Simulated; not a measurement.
Ni vacancy (V_Ni) in NiAl (Pm-3m) (start: the Ni site; 54-site cell, 4×4×4 shifted sampling), charge 0. Method: PBE, PAW (plane waves to 420 eV).

* **total energy of the defect cell**: -166379.8819 eV
* **total energy of the perfect cell**: -172220.6477 eV
* **μ(Ni) in fcc Ni, ferromagnetic, atoms added −1**: -5839.7243 eV
* **Δμ(Ni), set to the fcc Ni reference (NiAl's own Ni-rich limit lies lower, as Ni₃Al forms first)**: 0.000 eV

Work out the formation energy.

E_f = E(defect) − E(perfect) − Σ n μ = 5840.766 − (5839.724) = 1.04 eV.
